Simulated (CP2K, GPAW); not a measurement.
A CP2K input for a self-consistent single point of C (P-1, 2 atoms in the cell) (DFT PBE, GPW, DZVP-MOLOPT-SR-GTH basis, GTH-PBE potentials (GTH_POTENTIALS)):

```
&GLOBAL
  PROJECT calc
  RUN_TYPE ENERGY_FORCE
  PRINT_LEVEL MEDIUM
&END GLOBAL
&FORCE_EVAL
  METHOD Quickstep
  STRESS_TENSOR ANALYTICAL
  &DFT
    BASIS_SET_FILE_NAME BASIS_MOLOPT
    POTENTIAL_FILE_NAME GTH_POTENTIALS
    &QS
      METHOD GPW
      EPS_DEFAULT 1E-10
    &END QS
    &MGRID
      CUTOFF 400
      REL_CUTOFF 50
      NGRIDS 5
    &END MGRID
    &SCF
      SCF_GUESS ATOMIC
      EPS_SCF 1E-6
      MAX_SCF 100
      ADDED_MOS 4
      &DIAGONALIZATION
        ALGORITHM STANDARD
      &END DIAGONALIZATION
      &MIXING
        METHOD BROYDEN_MIXING
        ALPHA 0.2
        NBUFFER 12
      &END MIXING
      &SMEAR ON
        METHOD GAUSSIAN
        SIGMA [eV] 0.05
      &END SMEAR
    &END SCF
    &KPOINTS
      SCHEME MONKHORST-PACK 14 14 8
      GAMMA_CENTERED T
    &END KPOINTS
    &XC
      &XC_FUNCTIONAL PBE
      &END XC_FUNCTIONAL
    &END XC
    &PRINT
      &MO
        EIGENVALUES T
        OCCUPATION_NUMBERS T
        NDIGITS 8
        FILENAME mo
        &EACH
          QS_SCF 0
        &END EACH
        ADD_LAST NUMERIC
      &END MO
      &MULLIKEN ON
      &END MULLIKEN
    &END PRINT
  &END DFT
  &SUBSYS
    &CELL
      ABC 2.18163300 2.18163223 3.54208500
      ALPHA_BETA_GAMMA 90.00000000 90.00000000 119.99999650
      PERIODIC XYZ
    &END CELL
    &COORD
      SCALED
      C        0.29409700     0.64513700     0.25092800
      C        0.70590300     0.35486300     0.74907200
    &END COORD
    &KIND C
      BASIS_SET DZVP-MOLOPT-SR-GTH-q4
      POTENTIAL GTH-PBE-q4
    &END KIND
  &END SUBSYS
  &PRINT
    &FORCES ON
    &END FORCES
    &STRESS_TENSOR ON
    &END STRESS_TENSOR
  &END PRINT
&END FORCE_EVAL
```

Problem. Give the GPAW input for the same structure, mesh, smearing and functional.

Solution. One input that does it (others would too):

```python
from ase import Atoms
from ase.units import GPa
from gpaw import GPAW, PW

atoms = Atoms(['C', 'C'],
              cell=[[2.181633, 0.000000, 0.000000],
                    [-1.090816, 1.889349, 0.000000],
                    [0.000000, 0.000000, 3.542085]],
              scaled_positions=[[0.294097, 0.645137, 0.250928],
                                [0.705903, 0.354863, 0.749072]],
              pbc=True)

calc = GPAW(mode=PW(900),
            xc='PBE',
            kpts={'size': (14, 14, 8), 'gamma': True},
            occupations={'name': 'methfessel-paxton', 'width': 0.05, 'order': 0},
            nbands=-6,
            convergence={'density': 1e-05, 'energy': 1e-05},
            symmetry={'symmorphic': False, 'tolerance': 0.0005},
            maxiter=150)

atoms.calc = calc

energy = atoms.get_potential_energy()
print('Energy (eV):', round(energy, 6))
forces = atoms.get_forces()
print('Forces (eV/Ang):')
print(forces.round(5))
stress = atoms.get_stress()
print('Stress (GPa, Voigt):', (stress / GPa).round(4))
```

Basis, cutoffs, solver keys and any potentials are the target program's own. This input uses DFT PBE, plane waves, GPAW PAW datasets PBE (gpaw-data 1.0.1).

The starting cell was generated: these elements placed on a structure prototype, without a prior relaxation; it need not be a known phase or ordering of this composition. Its atoms were displaced at random from the sites of space group no. 194.
